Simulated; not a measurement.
Take TiAl (space group P4/mmm, No. 123; a = 2.824 Å, c = 4.071 Å) as the base.

(Cell as relaxed with PBE.)

Levels (PAW, earlier PAW set): PBE (420 eV, scalar-relativistic without spin-orbit coupling); r2SCAN (500 eV, no spin-orbit coupling).

Each level relaxes its own structure.

| base | PBE | r2SCAN |
|---|---|---|
| volume per atom | 16.23 Å³ | 16.06 Å³ |
| lattice parameter a | 2.824 Å | 2.813 Å |
| band gap | zero | zero |

It is then changed as follows: B takes the place of Al on all its sites, then cell and atoms are relaxed.

| quantity | PBE | r2SCAN |
|---|---|---|
| c/a ratio | 1.249 | … |
| volume per atom | 10.64 Å³ | … |

Q: What does r2SCAN give?

A: 
- c/a ratio, r2SCAN: 1.261
- volume per atom, r2SCAN: 10.59 Å³

PBE's c/a ratio lies 0.012 below r2SCAN's; PBE's volume per atom lies 0.05 Å³ above r2SCAN's (0.5 %). Neither level is exact; r2SCAN is the comparison here, not a measurement.

Stability against distortions was not tested. As relaxed here, TiB is a hypothetical phase, not in the database extracts checked. All final runs are without spin polarisation. An odd electron count without spin: TiB and TiAl.
